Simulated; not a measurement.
Starting structure for the (111) surface of ScAl3 in its 1x1 cell (cut with top plane 3 Al + Sc, bottom plane 3 Al + Sc), outermost plane spacing 2.37 Å in the ideal cut.

```
CELL_PARAMETERS angstrom
      5.80708     0.00000     0.00000
     -2.90354     5.02908     0.00000
      0.00000     0.00000    42.50000
ATOMIC_POSITIONS crystal
  Al 0.33333 0.16667 0.19320
  Al 0.83333 0.16667 0.19320
  Al 0.83333 0.66667 0.19320
  Sc 0.33333 0.66667 0.19320
  Al 0.66667 0.83333 0.24898
  Al 0.16667 0.83333 0.24898
  Al 0.16667 0.33333 0.24898
  Sc 0.66667 0.33333 0.24898
  Al 0.00000 0.50000 0.30476
  Al 0.50000 0.50000 0.30476
  Al 0.50000 0.00000 0.30476
  Sc 0.00000 0.00000 0.30476
  Al 0.33333 0.16667 0.36055
  Al 0.83333 0.16667 0.36055
  Al 0.83333 0.66667 0.36055
  Sc 0.33333 0.66667 0.36055
  Al 0.66667 0.83333 0.41633
  Al 0.16667 0.83333 0.41633
  Al 0.16667 0.33333 0.41633
  Sc 0.66667 0.33333 0.41633
  Al 0.00000 0.50000 0.47211
  Al 0.50000 0.50000 0.47211
  Al 0.50000 0.00000 0.47211
  Sc 0.00000 0.00000 0.47211
  Al 0.33333 0.16667 0.52789
  Al 0.83333 0.16667 0.52789
  Al 0.83333 0.66667 0.52789
  Sc 0.33333 0.66667 0.52789
  Al 0.66667 0.83333 0.58367
  Al 0.16667 0.83333 0.58367
  Al 0.16667 0.33333 0.58367
  Sc 0.66667 0.33333 0.58367
  Al 0.00000 0.50000 0.63945
  Al 0.50000 0.50000 0.63945
  Al 0.50000 0.00000 0.63945
  Sc 0.00000 0.00000 0.63945
  Al 0.33333 0.16667 0.69524
  Al 0.83333 0.16667 0.69524
  Al 0.83333 0.66667 0.69524
  Sc 0.33333 0.66667 0.69524
  Al 0.66667 0.83333 0.75102
  Al 0.16667 0.83333 0.75102
  Al 0.16667 0.33333 0.75102
  Sc 0.66667 0.33333 0.75102
  Al 0.00000 0.50000 0.80680
  Al 0.50000 0.50000 0.80680
  Al 0.50000 0.00000 0.80680
  Sc 0.00000 0.00000 0.80680
```

Computed with PBE (plane waves to 420 eV, PAW).

Slab: 48 atoms, Al36Sc12, 26.1 Å thick at the start; k 8x8x1, smearing 0.1 eV, dipole-corrected; all atoms relaxed; start symmetry kept, larger cells not searched; no spin, no spin-orbit, no U.

**Question.** Which atoms move most when this structure relaxes, how far, and what energy is gained?

**Answer.** the energy falls by 0.25 eV. Moves over a fifth of the largest (Å, atoms counted from 1):

```json
[
 {"atom": "Al1", "Δx": "-0.02", "Δy": "-0.01", "Δz": "-0.16"},
 {"atom": "Al2", "Δx": "0.02", "Δy": "-0.01", "Δz": "-0.16"},
 {"atom": "Al3", "Δx": "0.00", "Δy": "0.02", "Δz": "-0.16"},
 {"atom": "Al45", "Δx": "0.02", "Δy": "0.01", "Δz": "0.16"},
 {"atom": "Al46", "Δx": "-0.02", "Δy": "0.01", "Δz": "0.16"},
 {"atom": "Al47", "Δx": "0.00", "Δy": "-0.02", "Δz": "0.16"},
 {"atom": "Al5", "Δx": "0.02", "Δy": "0.01", "Δz": "-0.07"},
 {"atom": "Al6", "Δx": "-0.02", "Δy": "0.01", "Δz": "-0.07"},
 {"atom": "Al7", "Δx": "0.00", "Δy": "-0.03", "Δz": "-0.07"},
 {"atom": "Al41", "Δx": "-0.02", "Δy": "-0.01", "Δz": "0.07"},
 {"atom": "Al42", "Δx": "0.02", "Δy": "-0.01", "Δz": "0.07"},
 {"atom": "Al43", "Δx": "0.00", "Δy": "0.03", "Δz": "0.07"}
]
```

Path of the relaxation:

```tsv
step	E − E_final (eV)	largest force component (eV/Å)
1	0.245	0.785
2	0.139	0.683
3	0.003	0.035
4	0.000	0.006
```
